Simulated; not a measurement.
Rutile ZnF2, treated with PBE (PAW).

Numerical settings: plane-wave cutoff 500 eV, 8×8×10 k mesh (along the axes of the cell as run), gaussian smearing 0.02 eV, scalar-relativistic PAW data made under PBE.

Cell (relaxed at this level):

```xyz
6
Lattice="4.8010 0.0000 0.0000 0.0000 4.8010 0.0000 0.0000 0.0000 3.1744" Properties=species:S:1:pos:R:3 pbc="T T T"
Zn     0.0000     0.0000     0.0000
Zn     2.4005     2.4005     1.5872
F      1.4615     1.4615     0.0000
F      3.8620     0.9390     1.5872
F      0.9390     3.8620     1.5872
F      3.3395     3.3395     0.0000
```

**Question.** What does this level give for the band gap?

**Answer.** 
- band gap = 3.53 eV (on the SCF k mesh)

Measured, for comparison: band gap 7.5 ± 0.5 eV (temperature not stated, midpoint of the printed range; as tabulated in Kurzydłowski et al. (2020), arXiv:1912.01850). Computed (rounded) less measured: band gap not scored (a reference that its source doubts or gives as a wide range).

Static lattice: no zero-point or thermal effects.

The program is a quantum-chemistry and plane-wave code.
